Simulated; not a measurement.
Base system: InP in the zinc blende structure (space group F-43m, No. 216; a = 5.960 Å). Axes: x, y, z lie along the cube axes.

The values are results of PBE (PAW; 420 eV plane waves; without spin-orbit coupling), not measurements.

A first run, uniaxial strain ε_xx = +1.56 %, gives secant values C11 ≈ 85 GPa and C12 ≈ 43 GPa from its stress. A second run applies isotropic strain +0.69 %.

**Question.** What does linear elasticity predict for the bulk modulus −ΔP/(ΔV/V₀) in the second run, and what does the run give?

**Answer.** Linear elasticity: (C11 + 2 C12)/3 = 57 GPa. The run gives 56 GPa; any difference comes from nonlinear terms at these strains and numerical noise.

Whether these cells are dynamically stable was not tested.
